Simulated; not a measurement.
# Alloy series in PtS2

Take PtS2 in the CdI2 type structure (space group P-3m1, No. 164; a = 3.584 Å, c = 4.656 Å; layered, stacked along the Cartesian z axis) as the base.

The other end (x = 1) is PtP$_{2}$ (space group P-3m1, No. 164; a hypothetical phase, not in the database extracts checked): 14.50 Å³/atom, gap zero; this end may not be an ambient phase, and its layers moved close together on relaxation, so it is no longer a layered crystal like PtS2.

P replaces a fraction x of S; each row is one arrangement (x, atoms in the cell, starting space group or random), fully relaxed.

The values are results of Kohn–Sham DFT with the PBE-D3(BJ) functional, run with PAW and 420 eV plane waves, no spin-orbit coupling, not measurements.

Notes on the quantities. deviation of the volume from the linear: Vegard-type) interpolation; mixing energy: to 0.01 eV only: unlike meshes or grids; against an end that may be hypothetical.

| change | deviation of the volume from the linear | mixing energy | density |
|---|---|---|---|
| base | – | – | 8.31 g/cm³ |
| x(P) = 0.25, 6 atoms, Pm | +1.6 % | 0.00 eV/atom | 8.50 g/cm³ |
| x(P) = 0.25, 6 atoms, P3m1 | -0.1 % | +0.03 eV/atom | 8.65 g/cm³ |
| x(P) = 0.5, 6 atoms, P-3m1 | +2.2 % | +0.09 eV/atom | 8.80 g/cm³ |
| x(P) = 0.5, 6 atoms, P2_1/m | +8.6 % | -0.02 eV/atom | 8.28 g/cm³ |

Each cell is one ordered arrangement of few atoms, which overstates ordering effects compared with a random alloy. The Pm cell at x = 0.25 and the P2_1/m cell at x = 0.5 did not keep the CdI2 type structure: their layers sheared and P–S bonds formed across the gap between them, so their volumes and energies reflect this new bonding as well as the ordering. With Pt present, leaving out spin-orbit coupling can change the band edges. No phonon test of stability was made. The final runs are not spin-polarised. An odd electron count without spin: Pt2PS3. A zero or small gap of PtS2 can be the functional's error rather than a property of the material.
